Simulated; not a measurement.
# Competing hops of Se vacancy in Zn(GaSe2)2 (I-4), charge state +2

Defect: Se vacancy in Zn(GaSe2)2 (I-4), charge state +2. The numbers are results of PBE, PAW (plane waves to 420 eV), not measurements.

56-site cell at the relaxed PBE lattice, the Γ point alone, smearing 0.01 eV, spin-restricted, no finite-size correction. Energies are static. The charge state is imposed; whether it is stable for some Fermi level was not computed. Forms of the defect that were not tried may lie lower.

Barriers: single points on a 2×2×2 k-point mesh shifted by half a step at the bands' geometries (they differ from the bands' own by up to 0.27 eV, and are uncertain by about as much).

```json
[
 {"Route": "a nearby Se atom hops onto the vacant site (strongly reconstructed ends)", "Start site over the lowest site run (eV)": "0.00", "Hop (Å)": "4.18", "Forward barrier (eV)": "1.18", "Backward barrier (eV)": "1.18", "Neighbours at the start": "Ga at 2.39, Ga at 2.49; Zn at 2.53 Å", "Neighbours at the saddle": "Ga at 2.29; Zn at 2.49 Å", "Saddle order": "not checked", "Forward, on the band's own sampling (eV)": "0.93"},
 {"Route": "a nearby Se atom hops onto the vacant site (strongly reconstructed ends)", "Start site over the lowest site run (eV)": "0.00", "Hop (Å)": "3.96", "Forward barrier (eV)": "1.27", "Backward barrier (eV)": "1.27", "Neighbours at the start": "Ga at 2.36, Ga at 2.48; Zn at 2.55 Å", "Neighbours at the saddle": "Ga at 2.31, Ga at 2.73, Ga at 2.85 Å", "Saddle order": "not checked", "Forward, on the band's own sampling (eV)": "1.00"},
 {"Route": "a nearby Se atom hops onto the vacant site (strongly reconstructed ends)", "Start site over the lowest site run (eV)": "0.00", "Hop (Å)": "4.06", "Forward barrier (eV)": "1.28", "Backward barrier (eV)": "1.28", "Neighbours at the start": "Ga at 2.36, Ga at 2.49; Zn at 2.52 Å", "Neighbours at the saddle": "Ga at 2.30, Ga at 2.95; Zn at 2.57 Å", "Saddle order": "not checked", "Forward, on the band's own sampling (eV)": "1.02"},
 {"Route": "a nearby Se atom hops onto the vacant site (strongly reconstructed ends)", "Start site over the lowest site run (eV)": "0.00", "Hop (Å)": "4.20", "Forward barrier (eV)": "1.35", "Backward barrier (eV)": "1.35", "Neighbours at the start": "2 Ga at 2.46; Zn at 2.40 Å", "Neighbours at the saddle": "Ga at 2.42; Zn at 2.33 Å", "Saddle order": "not checked", "Forward, on the band's own sampling (eV)": "1.12"}
]
```

Paths come from CI-NEB runs.   A further band (a nearby Se atom hops onto the vacant site, 4.00 Å) gave 0.59 eV forward on its own sampling, 0.59 eV above the lowest site run, but a shoulder points to a second hump between its images, so it is not taken as a result.
